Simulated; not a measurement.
Generalised stacking-fault line: W (bcc), {112} plane, cut in the gap of 1.30 Å, slip along 1/2<111>

Calculation: PBE (plane waves to 420 eV, PAW).

One fault in a tilted periodic cell of 12 layers (15.597 Å high, held); atoms relax along the normal alone, which with the held height raises the peaks somewhat. Slip vector 2.757 Å long. k-points: Γ-centred 15×9×3 mesh; occupations: Fermi-Dirac, 0.10 eV; spin polarisation not allowed. Spin-orbit coupling is left out.

(fraction of slip, γ (mJ/m²)): (0.000, 0); (0.083, 216); (0.167, 683); (0.250, 1115); (0.333, 1411); (0.417, 1617); (0.500, 1790); (0.583, 1853); (0.667, 1713); (0.750, 1347); (0.833, 774); (0.917, 227)

```json
{
  "highest_fault_energy_on_the_line": "1850 mJ/m² at 0.58 of the slip",
  "inner minima (faults that can rest on this line)": "none on the points computed",
  "steepest rise (ideal shear stress of rigid slip, from neighbouring points)": "20 GPa",
  "pressure_of_the_held_cell_at_the_peak": "2.79 GPa"
}
```
